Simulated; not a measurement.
Zinc-blende GaN (not the stable wurtzite phase) under load, which lowers its space group to Imm2, the program with r2SCAN with spin-orbit coupling, rigid bands. Condition of this run: uniaxial stress along [110] of -28 GPa (compression positive) (the target of the relaxation). Band gap 1.23 eV, N_c = 1.24e18 cm⁻³ and N_v = 1.26e19 cm⁻³ at 300 K, conductivity masses along z (a = (0.15, 2.44, 2.02) Å; b = (2.44, 0.15, 2.02) Å; c = (2.59, 2.59, 0.00) Å) of 0.116 mₑ (electrons) and 0.215 mₑ (holes). Take k_BT = 0.02585 eV.

**Question.** What thermal injection velocity √(2k_BT/πm) limits a ballistic channel along the direction named?

**Answer.** 1.58e7 cm/s for electrons and 1.16e7 cm/s for holes, a ratio of √(m_h/m_e) = 1.36, for dilute carriers.

**Question.** What built-in voltage has an abrupt junction with N_A = 1e16 and N_D = 1e17 cm⁻³, all dopants ionised?

**Answer.** V_bi = E_g/e − (k_BT/e) ln(N_c N_v/(N_A N_D)) = 1.23 − 0.02585 × 9.66 = 0.98 V, for the computed gap.

**Question.** A film of it is 8 nm thick, with its normal along the direction named. Estimate the confinement energies in an infinite well.

**Answer.** ħ²π²/(2m t²) = 0.376 eV·nm²/(m/mₑ × t²) gives 50.7 meV for electrons and 27.3 meV for holes, so the gap would widen to about 1.31 eV. Finite barriers and nonparabolic bands lower this, and with several valleys or bands the heaviest mass along the normal sets the lowest level, not this average.

Rigid bands with the computed gap; masses take one relaxation time for all states. Geometry: cell and atoms relaxed with PBEsol.
